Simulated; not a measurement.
Take BAsO₄ (space group I-4, No. 82; a = 4.5107 Å, c = 6.7987 Å) as the base. Axes: x, y, z lie along a, b, c of the conventional cell.

One thing is altered: a pure shear with ε_xz = ε_zx = 0.0073; the atoms relax in the strained cell.

Levels (PAW): PBEsol (420 eV, no spin-orbit coupling); r2SCAN (500 eV, no SOC).

The geometry is relaxed with PBEsol.

| Property | Result |
|---|---|
| PBEsol smallest direct gap | 5.05 eV |
| PBEsol lowest conduction level above the VBM at special points | Γ 4.58 eV; Z 5.57 eV; R 5.58 eV; Y 5.61 eV |
| PBEsol pressure | 0.01 GPa |

Task: How does going to r2SCAN change the smallest direct gap, lowest conduction level above the VBM at special points and pressure?

Result: The smallest direct gap goes up by 0.71 eV (5.05 eV → 5.76 eV); the lowest conduction level above the VBM at special points becomes Γ 5.30 eV; Z 6.37 eV; R 6.37 eV; Y 6.40 eV (PBEsol: Γ 4.58 eV; Z 5.57 eV; R 5.58 eV; Y 5.61 eV); the pressure decreases by 2.544 GPa (0.01 GPa → -2.54 GPa).

Single points use the geometry relaxed with PBEsol. Their cutoffs differ, which shifts pressures a little. Stability against distortions was not tested. k-point labels follow each cell's own Brillouin zone.
